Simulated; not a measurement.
Several settings converged on GaP (R3m, 2 atoms in the cell)

```yaml
crystal:
  lattice:
    - [0.00000, 2.73318, 2.73318]
    - [2.73318, 0.00000, 2.73318]
    - [2.73318, 2.73318, 0.00000]
  atoms:
    - { symbol: Ga, position: [0.00528, 0.00528, 0.00528] }
    - { symbol: P, position: [0.25000, 0.25000, 0.25000] }
```

Base method: PBE (plane waves, PAW).

Base settings: basis.ecutwfc = 420 eV; kpoints.mp_grid.grid = 8 8 8; hamiltonian.xc = pbe; hamiltonian.pseudopotentials = {kind: paw} (the program's default PAW files); scf.occupations.method = fermi_dirac; scf.occupations.width = 0.02 eV.

The count of work is k-points × plane waves × bands × iterations; it is no time. 

**The cutoff for other potential files**

Level: DFT, PBE, plane waves, harder PAW files (source: dft).

In this ladder: hamiltonian.pseudopotentials = {kind: paw, source: dft}.

The second cell is the first with its lattice scaled by 0.98.

The mesh stays at the base's, so the ladder's end is converged at best in this setting alone.

The first pressure column holds the program's estimate of the finite-basis (Pulay) stress, which hides part of the cutoff error; the other is without it.

Only quantities that move along the ladder and can be compared are tabulated.

| basis.ecutwfc | free energy less the last step's (meV/atom) | energy of the compressed cell less the first (meV/atom) | pressure (GPa) | pressure without the Pulay estimate (GPa) | gap on the mesh (eV) | count of work / last |
|---|---|---|---|---|---|---|
| 460 eV | 20795.71 | 154.24 | -0.77 | -920.05 | 1.476 | 0.12 |
| 560 eV | 3261.56 | 11.50 | 1.16 | -177.44 | 1.535 | 0.17 |
| 715 eV | 158.16 | 33.44 | 1.77 | -10.59 | 1.531 | 0.21 |
| 865 eV | 4.48 | 34.59 | 1.83 | 1.28 | 1.529 | 0.28 |
| 1020 eV | 0.24 | 34.58 | 1.83 | 1.83 | 1.529 | 0.35 |
| 1225 eV | 0.15 | 34.59 | 1.84 | 1.83 | 1.529 | 0.46 |
| 1530 eV | 0.08 | 34.59 | 1.84 | 1.83 | 1.529 | 0.65 |
| 2040 eV | 0.00 | 34.59 | 1.84 | 1.83 | 1.529 | 1.0 |

Coarsest basis.ecutwfc that holds the gap on the mesh within 0.02 eV of the last step, with all finer ones: 560 eV, at 0.17 of the last step's count of work; the step before is off by 0.053 eV.

Coarsest basis.ecutwfc that holds the pressure without the Pulay estimate within 0.5 GPa of the last step, with all finer ones: 1020 eV, at 0.35 of the last step's count of work; the step before is off by 0.55 GPa.

Coarsest basis.ecutwfc that holds the pressure within 0.1 GPa of the last step, with all finer ones: 715 eV, at 0.21 of the last step's count of work; the step before is off by 0.67 GPa.

The energy difference between the two cells stays within 1 meV/atom of the last step's from 865 eV on, the total only from 1020 eV on: much of the error is common to both cells and cancels.

At the lowest cutoff the pressure without the Pulay estimate lies 922 GPa under the last step's, the usual sign of Pulay stress in an incomplete plane-wave basis.

**The density cutoff**

The second cell is the first with its lattice scaled by 0.98.

The mesh stays at the base's, so the ladder's end is converged at best in this setting alone.

Only quantities that move along the ladder and can be compared are tabulated.

```csv
basis.ecutrho_ratio,free energy less the last step's (meV/atom),energy of the compressed cell less the first (meV/atom),pressure (GPa)
2,-9.29,35.30,2.29
3,-0.13,34.68,1.85
4,0.00,34.69,1.84
5,0.00,34.69,1.84
6,0.00,34.69,1.84
8,0.00,34.69,1.84
10,0.00,34.69,1.84
12,0.00,34.69,1.84
16,0.00,34.69,1.84
```

Coarsest basis.ecutrho_ratio that holds the energy of the compressed cell less the first within 0.5 meV/atom of the last step, with all finer ones: 3; the step before is off by 0.61 meV/atom.

Coarsest basis.ecutrho_ratio that holds the pressure within 0.05 GPa of the last step, with all finer ones: 3; the step before is off by 0.45 GPa.

Coarsest basis.ecutrho_ratio that holds the free energy within 1 meV/atom of the last step, with all finer ones: 3; the step before is off by 9.3 meV/atom.

The energy difference between the two cells stays within 1 meV/atom of the last step's from 2 on, the total only from 3 on: much of the error is common to both cells and cancels.

On the base run: the starting cell has typed, rounded lattice constants, without a prior relaxation at this level. Its lattice was rescaled by up to half a per cent. One atom was moved a little off its site on purpose.

Keys are those of the program.
